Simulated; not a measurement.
## ZnS, element substitutions

Consider ZnS in the zinc blende structure (space group F-43m, No. 216).

```xyz
2
Lattice="0.0000 2.6783 2.6783 2.6783 0.0000 2.6783 2.6783 2.6783 0.0000" Properties=species:S:1:pos:R:3 pbc="T T T"
S      1.3391     1.3391     1.3391
Zn     0.0000     0.0000     0.0000
```

Each row replaces one element on all its sites; cell and atoms are relaxed.

Calculations: PBEsol, no SOC.

Candidates:
(a) Zn → Ge
(b) S → Cl
(c) S → Pd

Base values:

- Lattice parameter a = 5.357 Å

### Question
Order them by lattice parameter a, highest first.

### Answer
(b) S → Cl (6.000 Å), (a) Zn → Ge (5.988 Å), (c) S → Pd (5.534 Å)

A substituted structure can be a hypothetical phase: it was relaxed in the symmetry of its start and not tested for stability. No spin polarisation for ZnCl (odd electron count) and ZnPd.
